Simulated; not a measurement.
A structure of Ni-slab on GaN-ML (a run towards one local minimum of the spacing) (the planes next to the gap being Ga/N below and Ni above; GaN-ML a predicted or substrate-bound sheet, here free; layers strained to one cell; started ferromagnetic) relaxed with the two outer Ni layers (Ni23 to Ni36) free to move only along z:

```
CELL_PARAMETERS angstrom
      6.41409     0.00000     0.00000
     -3.20705     5.55477     0.00000
      0.00000     0.00000    27.12800
ATOMIC_POSITIONS crystal
  Ga 0.16143 0.32522 0.34300
  Ga 0.16379 0.83857 0.34300
  Ga 0.66667 0.33333 0.34342
  Ga 0.67478 0.83621 0.34300
  N  0.33502 0.16805 0.32945
  N  0.33333 0.66667 0.34656
  N  0.83195 0.16697 0.32945
  N  0.83303 0.66498 0.32945
  Ni 0.19100 0.23633 0.43246
  Ni 0.33333 0.66667 0.42087
  Ni 0.47307 0.09650 0.42985
  Ni 0.62343 0.52693 0.42985
  Ni 0.76367 0.95467 0.43246
  Ni 0.90351 0.37657 0.42985
  Ni 0.04533 0.80899 0.43246
  Ni 0.38297 0.47986 0.50372
  Ni 0.52014 0.90311 0.50372
  Ni 0.66667 0.33333 0.50453
  Ni 0.80944 0.76254 0.50611
  Ni 0.95310 0.19056 0.50611
  Ni 0.09688 0.61703 0.50372
  Ni 0.23746 0.04690 0.50611
  Ni 0.42857 0.28571 0.57946
  Ni 0.57143 0.71429 0.57936
  Ni 0.71429 0.14286 0.57946
  Ni 0.85714 0.57143 0.57946
  Ni 0.00000 0.00000 0.58038
  Ni 0.14286 0.42857 0.57936
  Ni 0.28571 0.85714 0.57936
  Ni 0.19048 0.23809 0.65433
  Ni 0.33333 0.66667 0.65401
  Ni 0.47619 0.09524 0.65401
  Ni 0.61905 0.52381 0.65401
  Ni 0.76191 0.95238 0.65433
  Ni 0.90476 0.38095 0.65401
  Ni 0.04762 0.80952 0.65433
```
Starting moments (μB, in the order of the record's atoms Ga Ga Ga Ga N N N N Ni Ni Ni Ni Ni Ni Ni Ni Ni Ni Ni Ni Ni Ni Ni Ni Ni Ni Ni Ni Ni Ni Ni Ni Ni Ni Ni Ni): 0.0 0.0 0.0 0.0 0.0 0.0 0.0 0.0 0.7 0.7 0.7 0.7 0.7 0.7 0.7 0.7 0.7 0.7 0.7 0.7 0.7 0.7 0.7 0.7 0.7 0.7 0.7 0.7 0.7 0.7 0.7 0.7 0.7 0.7 0.7 0.7.

All values below come from PBE+D3(BJ) (plane waves to 420 eV, PAW). Scalar-relativistic, without spin–orbit coupling. Its k-point mesh 6×6×1, Fermi–Dirac width 0.05 eV. A dipole correction is on.

What forces act on the atoms (eV/Å, in the order given)?


| atom | Fx | Fy | Fz |
|---|---|---|---|
| Ga1 | 0.000 | 0.003 | -0.001 |
| Ga2 | 0.003 | -0.002 | -0.001 |
| Ga3 | 0.000 | 0.000 | -0.005 |
| Ga4 | -0.003 | -0.001 | -0.001 |
| N5 | 0.002 | 0.001 | 0.000 |
| N6 | 0.000 | 0.000 | -0.007 |
| N7 | -0.002 | 0.001 | 0.000 |
| N8 | 0.000 | -0.002 | 0.000 |
| Ni9 | 0.002 | -0.002 | 0.003 |
| Ni10 | 0.000 | 0.000 | 0.003 |
| Ni11 | -0.001 | 0.000 | 0.001 |
| Ni12 | 0.001 | 0.001 | 0.001 |
| Ni13 | 0.001 | 0.002 | 0.003 |
| Ni14 | 0.000 | -0.001 | 0.001 |
| Ni15 | -0.002 | -0.001 | 0.003 |
| Ni16 | 0.000 | 0.000 | -0.001 |
| Ni17 | 0.000 | 0.000 | -0.001 |
| Ni18 | 0.000 | 0.000 | -0.001 |
| Ni19 | 0.000 | 0.000 | 0.000 |
| Ni20 | 0.000 | 0.000 | 0.000 |
| Ni21 | 0.000 | 0.000 | -0.001 |
| Ni22 | 0.000 | 0.000 | 0.000 |
| Ni23 | -0.001 | 0.072 | 0.000 |
| Ni24 | -0.104 | 0.023 | 0.000 |
| Ni25 | -0.062 | -0.037 | 0.000 |
| Ni26 | 0.063 | -0.036 | 0.000 |
| Ni27 | 0.000 | 0.000 | 0.000 |
| Ni28 | 0.071 | 0.079 | 0.000 |
| Ni29 | 0.032 | -0.101 | 0.000 |
| Ni30 | 0.018 | 0.017 | 0.000 |
| Ni31 | 0.000 | 0.000 | 0.000 |
| Ni32 | 0.011 | -0.005 | 0.000 |
| Ni33 | -0.010 | -0.007 | 0.000 |
| Ni34 | -0.024 | 0.007 | 0.000 |
| Ni35 | -0.002 | 0.012 | 0.000 |
| Ni36 | 0.005 | -0.024 | 0.000 |
